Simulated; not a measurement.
Base system: TiS2 in the CdI2 type structure (space group P-3m1, No. 164; a = 3.360 Å, c = 5.523 Å; layered, stacked along the Cartesian z axis).

It is then changed as follows: O takes the place of S on all its sites, then cell and atoms are relaxed.

Calculations: PBE-D3(BJ) (plane waves to 420 eV, PAW, without spin-orbit coupling), earlier PAW set.

Problem. Give the band edges at the high-symmetry points of the new zone, measured from its valence-band maximum.

Solution. 
```json
[
 {"point": "Γ", "valence edge (eV)": "-0.12", "conduction edge (eV)": "2.53"},
 {"point": "M", "valence edge (eV)": "-1.29", "conduction edge (eV)": "2.73"},
 {"point": "K", "valence edge (eV)": "-1.14", "conduction edge (eV)": "2.65"},
 {"point": "A", "valence edge (eV)": "-0.45", "conduction edge (eV)": "2.51"},
 {"point": "L", "valence edge (eV)": "-0.53", "conduction edge (eV)": "2.75"},
 {"point": "H", "valence edge (eV)": "-1.52", "conduction edge (eV)": "2.82"}
]
```

The gap is 2.51 eV, indirect, K–Γ (68 % along) → A.

Whether these cells are dynamically stable was not tested. As relaxed here, TiO2 is a hypothetical phase, not in the database extracts checked. All final runs are without spin polarisation.

The program is an electronic-structure code.
